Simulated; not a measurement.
## A computed series for SiC: response to strain and stress

Base system: SiC in the wurtzite structure (space group P6_3mc, No. 186; a = 3.076 Å, c = 5.048 Å). Axes: x lies along a and z along c of the hexagonal cell.

Atoms relax in every strained cell; under biaxial strain the out-of-plane vector relaxes, under stress the whole cell.

Calculations: PBEsol, no SOC.

Notes on the quantities. energy relative to the base: free energy F.

| variant | shortest interatomic distance | energy relative to the base |
|---|---|---|
| base | 1.883 Å | 0 meV/atom |
| biaxial strain +0.85 %, plane normal [001] | 1.895 Å | – |
| isotropic strain −0.79 % | 1.868 Å | +4.1 meV/atom |
| uniaxial strain ε_yy = −1.68 % | 1.865 Å | +4.7 meV/atom |
| 2 GPa uniaxial compression along x | [?] | +0.3 meV/atom |

### Question
Complete the table.

### Answer

- 2 GPa uniaxial compression along x, shortest interatomic distance: 1.880 Å

Only the symmetry that the load breaks is released, and stability is untested.
